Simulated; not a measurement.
Start from a 24-atom supercell of NbN in the rock salt structure (space group Fm-3m, No. 225; a = 4.421 Å) at its relaxed geometry.

(Cell as relaxed with PBE.)

Levels (PAW, earlier PAW set): PBE (420 eV, no spin-orbit coupling); PBEsol (420 eV, without spin-orbit coupling).

Each level relaxes its own structure.

Modification: one Li atom is added in an open site, starting 1.56 Å from the nearest host atom, atoms relaxed at fixed cell, starting from a slightly rattled geometry.

```csv
quantity,PBE,PBEsol
final site of the added atom,4 N at 1.79–1.83 Å (tetrahedral),___
pressure,9.5 GPa,___
largest displacement of a host atom from its site in the perfect cell,0.37 Å,___
```

Question: What does PBEsol give?

Answer: 
- final site of the added atom, PBEsol: 4 N at 1.77–1.82 Å (tetrahedral)
- pressure, PBEsol: 9.7 GPa
- largest displacement of a host atom from its site in the perfect cell, PBEsol: 0.36 Å

Both levels put the added atom in the same kind of site, tetrahedral among four N; PBE's pressure lies 0.27 GPa below PBEsol's. Neither level is exact; PBEsol is the comparison here, not a measurement.

The cell is small, so the values are those of an ordered compound at a high defect concentration; dilute-limit values will differ. All final runs are without spin polarisation.
